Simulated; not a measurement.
Zincblende AlN (metastable; the ground state is wurtzite) under load, which lowers its space group to I-4m2, the program with PBE with spin-orbit coupling, rigid bands. Condition of this run: uniaxial stress along [001] of 4.5 GPa (compression positive) (the target of the relaxation). Band gap 3.11 eV, N_c = 6.27e18 cm⁻³ and N_v = 6.57e19 cm⁻³ at 300 K, conductivity masses along y (a = (0.00, 2.21, 2.12) Å; b = (2.21, 0.00, 2.12) Å; c = (2.21, 2.21, 0.00) Å) of 0.351 mₑ (electrons) and 1.54 mₑ (holes). Take k_BT = 0.02585 eV.

**Question.** A film of it is 2 nm thick, with its normal along the direction named. Estimate the confinement energies in an infinite well.

**Answer.** ħ²π²/(2m t²) = 0.376 eV·nm²/(m/mₑ × t²) gives 268 meV for electrons and 61.0 meV for holes, so the gap would widen to about 3.44 eV. Finite barriers and nonparabolic bands lower this, and with several valleys or bands the heaviest mass along the normal sets the lowest level, not this average.

**Question.** What thermal injection velocity √(2k_BT/πm) limits a ballistic channel along the direction named?

**Answer.** 9.08e6 cm/s for electrons and 4.34e6 cm/s for holes, a ratio of √(m_h/m_e) = 2.09, for dilute carriers.

**Question.** Find the intrinsic carrier density and the intrinsic Fermi level.

**Answer.** n_i = √(N_c N_v) exp(−E_g/2k_BT) = 2.03e19 × exp(−60.15) = 1.5e-7 cm⁻³. The level lies (k_BT/2) ln(N_v/N_c) = 30 meV from mid-gap (positive towards the conduction band). Each 0.1 eV added to the gap lowers n_i by a factor of 6.9.

Rigid bands with the computed gap; masses take one relaxation time for all states. Geometry: cell and atoms relaxed with PBEsol.
